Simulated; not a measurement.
The reference is Mn3Sn (space group P6_3/mmc, No. 194; a = 5.367 Å, c = 4.246 Å), held here in a collinear ferromagnetic state. Real Mn3Sn orders as a noncollinear antiferromagnet, which was not run.

The values are results of PBEsol, no SOC, not measurements.

For the base:

Density: 8.89 g/cm³
Largest site moment: 1.6 μB
Magnetic state: ferromagnetic

Now apply this change: cell and atoms relaxed at P = 30 GPa.

Task: How does this affect the density?

Result: The density rises by 1.22 g/cm³ to 10.11 g/cm³.

Task: How does this affect the largest site moment?

Result: The largest site moment drops by 0.3 μB (1.6 μB → 1.3 μB).

Both runs started ferromagnetic, so the density and moments belong to that state and not to the true magnetic order. Relaxations keep the symmetry of their start, so a distortion to a lower symmetry or another phase is not found. The cell may lie outside the range where this phase exists.
